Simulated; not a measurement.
A set of cells, compared by their work function (top / bottom face where they differ).

Cell A: a slab of Pt (fcc, Fm-3m) cut along (111), 5 atoms, hexagonal cell of 2.81 Å (6.8 Å²), symmetry P-3m1 within 0.02 Å, 9.2 Å thick under 16 Å of vacuum, in-plane vectors held at the crystal's; planes from bottom to top: Pt × 5; all atoms within 0.5 Å of the crystal's sites, in a cell too small to show a reconstruction; spin state with PBE: run without spin, k-point mesh 19×19×1.
```xyz
5
Lattice="2.8085 0.0000 0.0000 1.4043 2.4322 0.0000 0.0000 0.0000 25.1725" Properties=species:S:1:pos:R:3 pbc="T T T"
Pt     2.8085     1.6215     8.0079
Pt     0.0000     0.0000    10.3164
Pt     1.4043     0.8107    12.5863
Pt     2.8085     1.6215    14.8561
Pt     0.0000     0.0000    17.1646
```

Cell B: a slab of Pt (fcc, Fm-3m) cut along (111), 6 atoms, hexagonal cell of 2.81 Å (6.8 Å²), symmetry P3m1 within 0.02 Å, 11.4 Å thick under 16 Å of vacuum, in-plane vectors held at the crystal's; planes from bottom to top: Pt × 5 | Cl; added, foreign or displaced atoms, above the top plane: Cl bound to 3 Pt at 2.82 Å; spin state with PBE: run without spin, k-point mesh 19×19×1.
```
CELL_PARAMETERS angstrom
      2.80850     0.00000     0.00000
      1.40425     2.43224     0.00000
      0.00000     0.00000    27.02199
ATOMIC_POSITIONS crystal
  Pt 0.66667 0.66667 0.29379
  Pt 0.00000 0.00000 0.37927
  Pt 0.33333 0.33333 0.46362
  Pt 0.66667 0.66667 0.54742
  Pt 0.00000 0.00000 0.63167
  Cl 0.33333 0.33333 0.71708
```

Plane-wave PAW calculations with the program, its PAW set soft_1, cutoff 420 eV, 500 eV for r2SCAN. The structures are at rest with PBE, within the held lattices; other levels are single points on them. Neutral cells; Fermi-Dirac smearing of at most 0.10 eV in the solids, energies taken to zero width. The lattices are those relaxed with PBE, so at other levels the solids can be strained, which adds to the spread. The structures are the rest points that the relaxations reached, not proven lowest. The runs are scalar-relativistic, without spin-orbit coupling. No correction for cell size. A dispersion term ran beside these levels; it doesn't touch the electrons. Vacuum level less Fermi level; the slabs are metallic.

Predict the work function (top / bottom face where they differ) (eV) of each cell with PBE.


```json
[
 {"cell": "A", "PBE": "5.68"},
 {"cell": "B", "PBE": "5.99 / 5.68"}
]
```

With PBE the top face's value of B exceeds that of A by 0.31 eV.

Does the picture change with the functional?


```csv
cell,r2SCAN
A,5.73
B,6.26 / 5.74
```

With r2SCAN the top face's value of B exceeds that of A by 0.53 eV.
